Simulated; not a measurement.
# GaP/BeTe (001) superlattice on GaP, mixed-anion interfaces in a 2x1 pattern

A (001) superlattice of 6 double layers of GaP and 6 of BeTe (both in the zinc blende type), in-plane lattice that of GaP; at each interface one plane holds the two anions half and half, in a 2x1 pattern; the cell holds Te12P12Ga12Be12.

Computed with PBE (plane waves to 420 eV, PAW). Spin–orbit coupling is left out; with elements this heavy it can move edges by tenths of an eV. Its k-point mesh 3×6×1, Fermi–Dirac width 0.01 eV.

| Property | Result |
|---|---|
| period | 33.85 Å |
| in-plane lattice vector | 7.788 Å |
| PBE gap of the superlattice over the mesh and listed points off it | 1.30 eV |

```yaml
crystal:
  lattice:
    - [7.78778, 0.00000, 0.00000]
    - [0.00000, 3.89389, 0.00000]
    - [0.00000, 0.00000, 33.84819]
  atoms:
    - { symbol: Te, position: [0.25000, 0.00000, 0.99490] }
    - { symbol: P, position: [0.75000, 0.00000, 0.99518] }
    - { symbol: Ga, position: [0.25000, 0.50000, 0.04720] }
    - { symbol: Ga, position: [0.75000, 0.50000, 0.03531] }
    - { symbol: P, position: [0.98888, 0.50000, 0.08165] }
    - { symbol: P, position: [0.51112, 0.50000, 0.08165] }
    - { symbol: Ga, position: [0.99631, 0.00000, 0.12242] }
    - { symbol: Ga, position: [0.50369, 0.00000, 0.12242] }
    - { symbol: P, position: [0.25000, 0.00000, 0.16215] }
    - { symbol: P, position: [0.75000, 0.00000, 0.16401] }
    - { symbol: Ga, position: [0.25000, 0.50000, 0.20293] }
    - { symbol: Ga, position: [0.75000, 0.50000, 0.20450] }
    - { symbol: P, position: [0.00215, 0.50000, 0.24437] }
    - { symbol: P, position: [0.49785, 0.50000, 0.24437] }
    - { symbol: Ga, position: [0.00214, 0.00000, 0.28500] }
    - { symbol: Ga, position: [0.49786, 0.00000, 0.28500] }
    - { symbol: P, position: [0.25000, 0.00000, 0.32654] }
    - { symbol: P, position: [0.75000, 0.00000, 0.32478] }
    - { symbol: Ga, position: [0.25000, 0.50000, 0.36739] }
    - { symbol: Ga, position: [0.75000, 0.50000, 0.36517] }
    - { symbol: P, position: [0.99584, 0.50000, 0.40705] }
    - { symbol: P, position: [0.50416, 0.50000, 0.40705] }
    - { symbol: Ga, position: [0.97106, 0.00000, 0.44736] }
    - { symbol: Ga, position: [0.52894, 0.00000, 0.44736] }
    - { symbol: Te, position: [0.25000, 0.00000, 0.49311] }
    - { symbol: P, position: [0.75000, 0.00000, 0.49417] }
    - { symbol: Be, position: [0.25000, 0.50000, 0.53542] }
    - { symbol: Be, position: [0.75000, 0.50000, 0.52546] }
    - { symbol: Te, position: [0.99223, 0.50000, 0.57369] }
    - { symbol: Te, position: [0.50777, 0.50000, 0.57369] }
    - { symbol: Be, position: [0.99724, 0.00000, 0.61634] }
    - { symbol: Be, position: [0.50276, 0.00000, 0.61634] }
    - { symbol: Te, position: [0.25000, 0.00000, 0.65834] }
    - { symbol: Te, position: [0.75000, 0.00000, 0.65973] }
    - { symbol: Be, position: [0.25000, 0.50000, 0.70114] }
    - { symbol: Be, position: [0.75000, 0.50000, 0.70224] }
    - { symbol: Te, position: [0.00156, 0.50000, 0.74437] }
    - { symbol: Te, position: [0.49844, 0.50000, 0.74437] }
    - { symbol: Be, position: [0.00168, 0.00000, 0.78702] }
    - { symbol: Be, position: [0.49832, 0.00000, 0.78702] }
    - { symbol: Te, position: [0.25000, 0.00000, 0.83045] }
    - { symbol: Te, position: [0.75000, 0.00000, 0.82896] }
    - { symbol: Be, position: [0.25000, 0.50000, 0.87338] }
    - { symbol: Be, position: [0.75000, 0.50000, 0.87134] }
    - { symbol: Te, position: [0.99541, 0.50000, 0.91503] }
    - { symbol: Te, position: [0.50459, 0.50000, 0.91503] }
    - { symbol: Be, position: [0.97283, 0.00000, 0.95810] }
    - { symbol: Be, position: [0.52717, 0.00000, 0.95810] }
```
